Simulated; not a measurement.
```xyz
8
Lattice="4.0460 0.0000 0.0000 -2.0230 3.5040 0.0000 0.0000 0.0000 13.2548" Properties=species:S:1:pos:R:3 pbc="T T T"
Al     0.0000     0.0000     0.0004
As     0.0000     0.0000     2.4887
Al     0.0000     4.6720     3.3149
As     0.0000     4.6720     5.7939
Al     0.0000     2.3360     6.6278
As     0.0000     2.3360     9.1162
Al     0.0000     4.6720     9.9423
As     0.0000     4.6720    12.4213
```

Methods: PBE (plane waves to 420 eV, PAW); HSE06 (plane waves to 420 eV, PAW). Geometries and values that name no level are of the first. No spin–orbit coupling; PBE gaps are too small against experiment. Its k-point mesh 9×9×3, Fermi–Dirac width 0.01 eV. HSE06 ran on meshes of its own (6×6×2); its edges and gaps are taken over the mesh and over extra points off it, mostly where PBE has its edges.

Question: Which polytype is this, and how does it compare with the cubic form?

Answer: AlAs 4H (hchc), stacking ACBC, hexagonality 50 %, space group P6_3mc (a stacking that need not occur in nature); +2.4 meV/atom against 3C, layer spacing over a = 0.8190 (ideal 0.8165), HSE06 gap 2.31 eV.
